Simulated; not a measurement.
Start from Se (space group P3_121, No. 152; a = 4.529 Å, c = 5.042 Å; made of chains). Axes: x lies along a and z along c of the hexagonal cell.

All numbers come from an electronic-structure code, PBE, PAW, cutoff 420 eV, no spin-orbit coupling, earlier PAW set.

Base values:

The band gap comes out as 1.04 eV and the smallest direct gap is 1.23 eV.

The change: uniaxial strain ε_yy = +1.56 %, all other strain components held at zero; the atoms relax in the strained cell.

### Question
Estimate the effect on the band gap, smallest direct gap, largest internal atomic displacement and stress.

### Answer
The band gap increases by 0.026 eV to 1.06 eV; the smallest direct gap rises by 0.04 eV, from 1.23 eV to 1.27 eV; the largest internal atomic displacement comes out as 0.014 Å; the stress (xx, yy, zz, yz, xz, xy; compression positive) amounts to (-0.04, -0.10, -0.13, 0.04, 0.00, 0.00) GPa.

Semilocal Kohn–Sham gaps tend to fall short of experiment. Whether these cells are dynamically stable was not tested. No dispersion term is included, though the crystal is made of layers, chains or molecules, so its spacings can come out too wide.
